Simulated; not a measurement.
```yaml
crystal:
  lattice:
    - [3.54132, 0.00000, 0.00000]
    - [-1.77066, 3.06688, 0.00000]
    - [0.00000, 0.00000, 37.14000]
  atoms:
    - { symbol: S, position: [0.66667, 0.33333, 0.25935] }
    - { symbol: Pt, position: [0.00000, 0.00000, 0.29285] }
    - { symbol: S, position: [0.33333, 0.66667, 0.32610] }
    - { symbol: S, position: [0.00000, 0.00000, 0.39787] }
    - { symbol: Pt, position: [0.66667, 0.33333, 0.43101] }
    - { symbol: S, position: [0.33333, 0.66667, 0.46434] }
    - { symbol: S, position: [0.66667, 0.33333, 0.53577] }
    - { symbol: Pt, position: [0.00000, 0.00000, 0.56890] }
    - { symbol: S, position: [0.33333, 0.66667, 0.60225] }
    - { symbol: S, position: [0.00000, 0.00000, 0.67395] }
    - { symbol: Pt, position: [0.66667, 0.33333, 0.70703] }
    - { symbol: S, position: [0.33333, 0.66667, 0.74058] }
```

Methods: PBE+D3(BJ) (plane waves to 420 eV, PAW); PBE+D3(BJ) with spin-orbit coupling (plane waves to 420 eV, PAW). Geometries and values that name no level are of the first. Values not marked SOC have no spin–orbit coupling; PBE gaps are too small against experiment. Its k-point mesh 9×9×1, Fermi–Dirac width 0.01 eV. A dipole correction is on.

Task: Name the layers and their stacking, and give its gap.

Result: 4 layers of PtS2, started at antiparallel, shifted by (2/3,1/3) (PtS2 octahedral (1T); facing atoms over hollows or bridges).
The step of the vacuum level across the stack (top less bottom) is +0.37 eV and the PBE gap over the mesh and listed points off it is 0.83 eV, indirect (lowest direct gap 1.03 eV). The valence and conduction edges under the vacuum level of the lower face comes out as 5.42 and 4.59 eV and the PBE+SOC gap at the same geometry comes out as 0.83 eV.
